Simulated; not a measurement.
# A computed series for Cs2AgBiBr6: response to strain

Start from Cs₂AgBiBr₆ (space group Fm-3m, No. 225; a = 11.187 Å). Axes: x, y, z lie along the cube axes.

Strains are applied to the cell and any free atomic positions relax; under biaxial strain the out-of-plane vector relaxes too.

The values are results of plane-wave PAW DFT at the PBEsol level (unnamed code 420 eV), without spin-orbit coupling, not measurements.

| biaxial strain, plane normal [111], relaxed out of plane (%) | out-of-plane strain (%) |
|---|---|
| -2.5 | 3.11 |
| -1.88 | ? |
| -1.25 | 1.53 |
| -0.63 | 0.76 |
| 0 | 0.00 |

### Question
Fit ε⊥ = −νε + γε² (strains in %) to the rows shown and predict the withheld row.

### Answer
Least squares on the printed values gives ν = 1.20 (the biaxial Poisson response) and γ = 0.018 (largest residual 0.00 %); this predicts 2.32 %, and the run gives 2.32 %, in agreement.

No phonon test of stability was made.
